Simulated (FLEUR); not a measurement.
Worked example: self-consistent single point of GaN (Fm-3m, 2 atoms in the cell) in FLEUR.

Computed with PBEsol, all-electron FLAPW (FLEUR), scalar-relativistic valence with spin-orbit coupling in second variation in FLEUR.

```xyz
2
Lattice="0.0000 2.1352 2.1352 2.1352 0.0000 2.1352 2.1352 2.1352 0.0000" Properties=species:S:1:pos:R:3 pbc="T T T"
Ga     0.0000     0.0000     0.0000
N      2.1352     2.1352     2.1352
```

Reference input (self-consistent single point, DFT, PBEsol, all-electron FLAPW (FLEUR), scalar-relativistic valence): Kmax = 4 1/bohr; GmaxXC = 20 1/bohr; xcFunctional = PBEs; jspins = 1; l_soc = F; mode = hist; fermiSmearingEnergy = 0.00183747 Htr; mesh (inpgen div1-3) = 9 9 9; inpgen gamma flag = false; Gmax = 20 1/bohr; numbands = 0; maxIterBroyd = 40. This run's input differs from it in these lines:

```diff
@@ -16,2 +16,3 @@
 &kpt div1=9 div2=9 div3=9 /
+&soc 0.0 0.0 /
 &end /
@@ -29,5 +30,5 @@
       <magnetism jspins="1"/>
-      <soc l_soc="F" theta="0.0" phi="0.0" spav="F"/>
+      <soc l_soc="T" theta="0.0" phi="0.0" spav="F"/>
       <expertModes spex="0" secvar="F"/>
-      <geometryOptimization l_f="T" forcealpha="1.0" forcemix="BFGS" epsdisp="0.00001" epsforce="0.00001"/>
+      <geometryOptimization l_f="F" forcealpha="1.0" forcemix="BFGS" epsdisp="0.00001" epsforce="0.00001"/>
       <ldaU l_linMix="F" mixParam="0.05" spinf="1.0"/>
```

The program printed (abridged):

```
 Iteration:     1   Distance:      24.48821924 me/bohr^3
 Iteration:     2   Distance:      20.98688331 me/bohr^3
 Iteration:     3   Distance:       7.92659227 me/bohr^3
 Iteration:     4   Distance:       4.14752195 me/bohr^3
 Iteration:     5   Distance:       3.26358529 me/bohr^3
   [... 5 lines left out ...]
 Iteration:    11   Distance:       0.00125983 me/bohr^3
 Iteration:    12   Distance:       0.00016521 me/bohr^3
 Iteration:    13   Distance:       0.00002358 me/bohr^3
 Iteration:    14   Distance:       0.00000787 me/bohr^3
 Run finished successfully
 Stop message:
   all done

[file out, last iteration]
             iter=     14
[...]
          total density-effective poten   -3.1709576408E+03
          total charge density-energy d   -8.0935407609E+01
 Updated energy parameters for spin:           1
[...]
 fermi energy and band-weighting factors:
   [... 8 lines left out ...]

[...]
FERMIE:
          first approx. to ef    (T=0)  :   0.346012 htr   (energy of the highest occ. eigenvalue)
          number of occ. states  (T=0)  :       2730
          first approx. to seigv (T=0)  : -57.978999 htr
          sum of weights of occ. states :  26.000000
          sum of semicore charge        :   0.000000 e
FERHIS:  Fermi-Energy by histogram:
          bandgap                     :   0.021273 htr
   [... lines left out ...]
          charge neutrality (T=0)     :   0.000000    (zero if the highest occ. eigenvalue is "entirely" occupied)
     EF_NEWTON:  Adjust Fermi-Energy by Newton-Method.
 Direct bandgap for spin            1 :    8.6292524985078001E-002  Htr
 ---->    free energy=                     -1997.2170419378 htr
   [... lines left out ...]
 TOTAL FORCE FOR ATOM TYPE=  2  X=  4.035   Y=  4.035   Z=  4.035
                       FX_TOT= 0.000000 FY_TOT= 0.000000 FZ_TOT= 0.000000
No new postions, force convergence required= 0.00001; max force distance= 0.00000
---->    distance of charge densities for spin  1                 it=   14:     0.000008 me/bohr**3
GENERALIZED ANDERSON MIXING: alpha=   0.05000 History-length=13
     ******* it= 14  is completed********
```

The run converged in 14 iterations. Against the reference run the gap on the mesh moves little (0.580 to 0.579 eV).

The starting cell comes from a database of computed structures (which also holds hypothetical and non-ambient phases and stackings), without a prior relaxation at this level. Values depend on the basis (sphere radii, cutoffs, local orbitals), which need not be converged.

Cost on one core of a shared machine: roughly 70 s.
